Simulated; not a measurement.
**A computed series for BAs: response to strain**

Take BAs in the zinc blende structure (space group F-43m, No. 216; a = 4.7839 Å) as the base. Axes: x, y, z lie along the cube axes.

Strains are applied to the cell and any free atomic positions relax.

Calculations: r2SCAN, no spin-orbit coupling.

Notes on the quantities. pressure: mean of the normal stresses, compression positive; energy relative to the base: free energy F.

```csv
variant,pressure,band gap,smallest direct gap,energy relative to the base
base,0.0 kbar,1.38 eV,3.44 eV,0 meV/atom
tensor shear ε_xy = +1.43 %,1.0 kbar,1.18 eV,3.10 eV,+5.5 meV/atom
tensor shear ε_xy = +1.71 %,1.4 kbar,1.13 eV,3.03 eV,+7.9 meV/atom
tensor shear ε_xy = +0.57 %,0.2 kbar,1.32 eV,3.30 eV,+0.9 meV/atom
tensor shear ε_xy = +1.14 %,…,…,…,…
tensor shear ε_xy = +0.86 %,0.4 kbar,1.28 eV,3.23 eV,+2.0 meV/atom
tensor shear ε_xy = +2.00 %,1.9 kbar,1.06 eV,2.96 eV,+11 meV/atom
tensor shear ε_xy = +0.29 %,0.0 kbar,1.35 eV,3.37 eV,+0.2 meV/atom
```

Q: Complete the table.

A: 
- tensor shear ε_xy = +1.14 %, pressure: 0.6 kbar
- tensor shear ε_xy = +1.14 %, band gap: 1.24 eV
- tensor shear ε_xy = +1.14 %, smallest direct gap: 3.17 eV
- tensor shear ε_xy = +1.14 %, energy relative to the base: +3.5 meV/atom

No phonon test of stability was made.
